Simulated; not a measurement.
**Effect of pressure 7.5 GPa on TeO2**

Base system: TeO₂ (space group P4_12_12, No. 92; a = 4.837 Å, c = 7.469 Å).

Now apply this change: a hydrostatic pressure of 7.5 GPa.

All numbers come from PBEsol (PAW, without spin-orbit coupling). Settings: 6×6×4 k-points, 0.05 eV Fermi–Dirac smearing.

| quantity | base | changed | shift |
|---|---|---|---|
| volume per atom | 14.56 Å³ | 12.98 Å³ | -1.58 Å³ |
| density | 6.07 g/cm³ | 6.80 g/cm³ | +0.736 g/cm³ |
| lattice parameter a | 4.837 Å | 4.626 Å | -0.2103 Å |
| c/a ratio | 1.544 | 1.574 | +0.0294 |
| band gap (an upper bound: an edge found on the path is not a true extremum; the changed cell) | 2.87 eV | 2.86 eV | -0.01 eV |

With Te present, leaving out spin-orbit coupling can change the band edges. Load acts through the strain it causes; cell and atoms are relaxed under it. No phonon test of stability was made. Competing high-pressure phases were not computed.
